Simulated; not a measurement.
The reference is Si in the diamond structure (space group Fd-3m, No. 227).

```xyz
2
Lattice="0.0000 2.7222 2.7222 2.7222 0.0000 2.7222 2.7222 2.7222 0.0000" Properties=species:S:1:pos:R:3 pbc="T T T"
Si     0.0000     0.0000     0.0000
Si     1.3611     1.3611     1.3611
```

Cartesian axes are those of the cell as printed.

Level of theory: r2SCAN (plane waves to 500 eV, PAW, no spin-orbit coupling).

Before the change:

The valley order is a point along ⟨100⟩, about 1.0 Å⁻¹ from Γ 0.78 eV; L along ⟨111⟩ 1.84 eV.

Perturbation: compressive biaxial strain of 2.08 % in the plane normal to [111], as in epitaxy on a mismatched substrate; the out-of-plane cell vector and the atoms relax.

Q: What happens to the in-plane stress?

A: The mean in-plane stress (compression positive) amounts to +5.1 GPa.

Q: Predict the new valley order.

A: The valley order (the lowest conduction-band minima on the path, energy above the VBM, named in the base's zone) goes from a point along ⟨100⟩, about 1.0 Å⁻¹ from Γ 0.78 eV; L along ⟨111⟩ 1.84 eV to a point along [010], about 1.0 Å⁻¹ from Γ 0.56 eV; L along [1-1-1] 1.74 eV. By symmetry all six ⟨100⟩ valleys stay equivalent under this strain, so [010] stands for them all; [1-1-1] stands for the three L valleys away from the [111] axis.

Q: Predict the new out-of-plane strain.

A: The out-of-plane strain is +0.91 %.

The levels and masses belong to the bands next to the band gap. No phonon test of stability was made.

The program is a code for electronic structure.
